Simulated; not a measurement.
Strongest site found for several adsorbates on wurtzite AlN (10-10) (Al + N on top).

Host crystal: wurtzite AlN, with a band gap (PBE, scalar-relativistic without spin-orbit coupling).

Computed with PBE (plane waves to 420 eV, PAW).

Counted are starts at which the adsorbate stayed whole and on top. Thin slabs; no dispersion, zero-point or thermal terms; negative values mean more stable than the clean slab and the reference named. For the metals that is the bulk metal, so a positive value doesn't mean that a free atom would not bind.

```tsv
adsorbate, area an adsorbate	reference	bonded to	E_ads (eV)	shortest bond to the host (Å)
W, 31 Å²	an atom of bcc W	3 Al + 2 N	4.88	[?]
SiH3, 31 Å²	SiH4(g) − ½ H2(g)	N	[?]	1.79
H, 31 Å²	½ H2(g)	N	-0.23	[?]
Co, 31 Å²	an atom of hcp Co, ferromagnetic	Al + N	[?]	1.89
Ag, 31 Å²	an atom of fcc Ag	Al + N	1.15	2.24
```

Task: What belongs in the gaps?

Result: 
- W, 31 Å², shortest bond to the host (Å): 2.06
- SiH3, 31 Å², E_ads (eV): -0.18
- H, 31 Å², shortest bond to the host (Å): 1.03
- Co, 31 Å², E_ads (eV): 2.45
